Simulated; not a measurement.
Al₃V (I4/mmm, No. 139; cell taken from a computed entry) was calculated with PBE (PAW).

Numerical settings: plane-wave cutoff 520 eV, no spin polarisation, scalar-relativistic PAW data made under PBE.

Computed at the level's own relaxed cell.

Task: Give the computed equilibrium lattice constant a and lattice parameter c.

Result: 
- equilibrium lattice constant a: 3.767 Å
- lattice parameter c: 8.311 Å

Note: the relaxation could not lower the start's symmetry, so the cell can be a saddle point above a distorted one.

Computed values are for the static lattice.

The result took around 6 core-minutes (rough).
